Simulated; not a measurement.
Consider a periodic stack without vacuum, zinc-blende ZnSe (1 1 0) on cubic SrTiO3 (1 1 0) (film strained to the substrate, started from cuts of the bulks and a machine-learned relaxation; slabs Sr5Ti5O13 and Se6Zn6, which can lie off the formulas): substrate slab Sr5Ti5O13, film Se6Zn6, surface cells [[0, 1], [-1, 0]] and [[1, 0], [0, 1]], film strained by -2.9 and -2.9 %, outermost planes OSrTi/OSrTi and SeZn/SeZn as cut, which need not be the usual terminations and can put a slab off its formula. Its start:

```
CELL_PARAMETERS angstrom
      5.56747     0.00000    -0.07413
      0.00000     3.93679     0.04153
     -1.74617     0.93684    26.92955
ATOMIC_POSITIONS crystal
  Sr 0.19218 0.99324 0.05173
  Ti 0.69965 0.49494 0.04827
  O  0.72091 0.99933 0.03267
  Sr 0.73688 0.96416 0.15843
  Ti 0.23526 0.46511 0.15183
  O  0.96920 0.48201 0.09255
  O  0.47146 0.48234 0.09203
  O  0.23782 0.96640 0.14807
  Sr 0.27716 0.93445 0.25679
  Ti 0.77655 0.43410 0.25603
  O  0.50354 0.44989 0.20241
  O  0.00207 0.45057 0.20114
  O  0.77582 0.93339 0.25583
  Sr 0.81598 0.90181 0.35543
  Ti 0.31561 0.39895 0.35995
  O  0.05260 0.41601 0.30812
  O  0.55456 0.41533 0.31078
  O  0.31841 0.89776 0.36275
  Sr 0.34990 0.86174 0.46137
  Ti 0.85396 0.36114 0.46129
  O  0.57406 0.37602 0.42084
  O  0.08315 0.37650 0.41524
  O  0.87125 0.85586 0.46836
  Se 0.63164 0.24414 0.55490
  Se 0.21144 0.64180 0.64316
  Se 0.75141 0.08538 0.72237
  Se 0.28584 0.54925 0.80302
  Se 0.81452 0.02529 0.88314
  Se 0.32187 0.51390 0.96546
  Zn 0.48053 0.13510 0.64533
  Zn 0.89496 0.71769 0.57842
  Zn 0.54398 0.05007 0.80085
  Zn 0.01361 0.58156 0.72505
  Zn 0.58922 0.01565 0.95471
  Zn 0.07722 0.52442 0.87967
```

The start was prepared with a machine-learned potential, and the result is one local minimum, with the in-plane cell held and forces under 0.04 eV/Å; the film can end far from its bulk form.

The numbers are results of PBE (plane waves to 420 eV, PAW), not measurements. Spin–orbit coupling is left out; the runs are not spin-polarised; PBE gaps are too small against experiment. Its k-point mesh 4×6×1, Fermi–Dirac width 0.05 eV.

Task: Predict the relaxed interface.

Result: 
| Quantity | Result |
|---|---|
| interface area | 21.9 Å² |
| period | 26.37 Å |
| heights between the nearest atoms of the two slabs at the two interfaces | 1.82 and 1.81 Å |
| Se–Sr contacts across the interfaces within 1.22 times the sum of covalent radii | 4, mean 3.24 Å |
| Ti–Zn contacts across the interfaces within 1.22 times the sum of covalent radii | 4, mean 3.18 Å |
| Sr–Zn contacts across the interfaces within 1.22 times the sum of covalent radii | 2, mean 3.49 Å |
| Se–Ti contacts across the interfaces within 1.22 times the sum of covalent radii | 2, mean 3.10 Å |

The table doesn't list every kind of contact: Zn–O contacts across the interfaces, for one, are left out.
